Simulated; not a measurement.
## Effect of tensor shear ε_xy = −0.71 % on AgBr

Base system: AgBr in the rock salt structure (space group Fm-3m, No. 225; a = 5.7848 Å). Axes: x, y, z lie along the cube axes.

It is then changed as follows: a pure shear with ε_xy = ε_yx = -0.0071; the atoms relax in the strained cell.

The values are results of DFT with r2SCAN, PAW potentials and a 500 eV plane-wave cutoff, without spin-orbit coupling, not measurements. Γ-centred 10×10×10 mesh, Fermi–Dirac width 0.05 eV.

```tsv
quantity	base	changed	shift
volume per atom	24.20 Å³	24.20 Å³	0.00 Å³
space group	Fm-3m (No. 225)	Immm (No. 71)	–
shortest interatomic distance	2.892 Å	2.892 Å	0.000 Å
energy relative to the base (free energy F)	0 meV/atom	+0.1 meV/atom	+0.1 meV/atom
pressure (mean of the normal stresses, compression positive)	0.00 GPa	0.00 GPa	0.00 GPa
band gap	1.29 eV	1.28 eV	-0.01 eV
gap character	–	indirect, R → Γ	–
electron mass	0.22 mₑ (at Γ)	0.22 mₑ (at Γ)	–
valley order (the lowest conduction-band minima on the path, energy above the VBM, named in the base's zone)	Γ 1.29 eV; X along ⟨100⟩ 2.24 eV	Γ 1.28 eV; X along [001] 2.23 eV; X along [010] 2.23 eV	–
stress (xx, yy, zz, yz, xz, xy; compression positive)	–	(0.00, 0.00, 0.00, 0.00, 0.00, 0.11) GPa	–
```

Cost of the whole job for the changed cell (relaxation, final SCF and bands): roughly 30 core-seconds.

Masses are band curvatures over ±0.01 Å⁻¹ around the edge. Whether these cells are dynamically stable was not tested. k-point labels follow each cell's own Brillouin zone.
